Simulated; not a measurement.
Given:

```
KNiF3
1.0
    3.95606     0.00000     0.00000
    0.00000     3.95606     0.00000
    0.00000     0.00000     3.95606
K Ni F
1 1 3
Direct
  0.00000   0.00000   0.00000
  0.50000   0.50000   0.50000
  0.00000   0.50000   0.50000
  0.50000   0.00000   0.50000
  0.50000   0.50000   0.00000
```

Spin-polarised, with starting moments of sign K0 Ni+ F0 F0 F0.

Computed with PBEsol (PAW, without spin-orbit coupling). Settings: 8×8×8 k-points, 0.05 eV Fermi–Dirac smearing.

**Question.** Predict the gap character and smallest direct gap.

**Answer.** Gap character: indirect, R → Γ
Smallest direct gap: 0.71 eV

The cells carry an imposed strain or load. Whether these cells are dynamically stable was not tested. No Hubbard U is applied and the magnetic state is the run's own (KNiF3 ferromagnetic); other magnetic orders, which need larger cells, were not tried and can change the gap. A gap here joins edges of opposite spin (a spin-flip gap). The cell was made from KNiF₃ in the cubic perovskite structure (space group Pm-3m, No. 221; ferromagnetic) by this change: isotropic strain −1.13 %. Many cubic perovskites are stable only at high temperature; tilts and polar distortions were not tested.
